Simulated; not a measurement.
We consider zinc-blende NaI (model structure), described by PBE (PAW).

Run with plane-wave cutoff 500 eV, 8×8×8 k mesh, gaussian smearing 0.02 eV, scalar-relativistic PAW data made under PBE.

Cell (relaxed at this level):

```yaml
crystal:
  lattice:
    - [0.00000, 3.58136, 3.58136]
    - [3.58136, 0.00000, 3.58136]
    - [3.58136, 3.58136, 0.00000]
  atoms:
    - { symbol: Na, position: [0.00000, 0.00000, 0.00000] }
    - { symbol: I, position: [0.25000, 0.25000, 0.25000] }
```

Question: What does this level give for the band gap?

Answer: 
* **band gap**: 3.77 eV (on the SCF k mesh)

Note: the relaxation could raise the start's symmetry but not lower it, so the cell can be a saddle point.

Spin–orbit coupling is not included; with these elements it can move the gap by several tenths of an eV or more.

Computed values are for the static lattice.

Computing time: roughly 23 core-seconds.

A model structure was made by putting elements into a prototype or built by hand; it is no filed structure, need not be a known phase, and can be a saddle point held by its symmetry.
